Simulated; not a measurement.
Take TeO$_{2}$ (relaxed to space group P4_12_12, No. 92, within 0.01 Å; a = 4.996 Å, b = 4.999 Å, c = 7.653 Å) as the base. Axes: x, y, z lie along a, b, c of the conventional cell.

(Cell as relaxed with PBE.)

Levels (PAW, earlier PAW set): PBE (420 eV, scalar-relativistic without spin-orbit coupling); r2SCAN (500 eV, without spin-orbit coupling).

Each level relaxes its own structure.

```json
[
 {"base": "volume per atom", "PBE": "15.93 Å³", "r2SCAN": "15.08 Å³"},
 {"base": "band gap", "PBE": "2.90 eV", "r2SCAN": "3.52 eV"}
]
```

The change: uniaxial strain ε_zz = +0.71 %, all other strain components held at zero, atoms relaxed at fixed cell.

```csv
quantity,PBE,r2SCAN
shift of the gap caused by the change,+0.01 eV,-0.01 eV
"stress (xx, yy, zz, yz, xz, xy; compression positive)","(-0.07, -0.08, -0.47, 0.00, 0.00, 0.00) GPa","(-0.13, -0.13, -0.56, 0.00, 0.00, 0.00) GPa"
gap character,"indirect, Γ–X (60 % along) → k = (0.167, 1/3, 0) in the run's primitive reciprocal basis","indirect, k = (1/3, 0, 0) in the run's primitive reciprocal basis → k = (0.167, 0.167, 0) in the run's primitive reciprocal basis"
largest internal atomic displacement,0.014 Å,0.014 Å
```

Both give an indirect gap, with the band edges at different sampled k-points; the two agree on the largest internal atomic displacement. The edges were read at a limited set of k-points, so gap shifts of 0.01 eV are too small for their sign to count. Neither level is exact; r2SCAN is the comparison here, not a measurement.

With Te present, leaving out spin-orbit coupling can change the band edges. Stability against distortions was not tested.
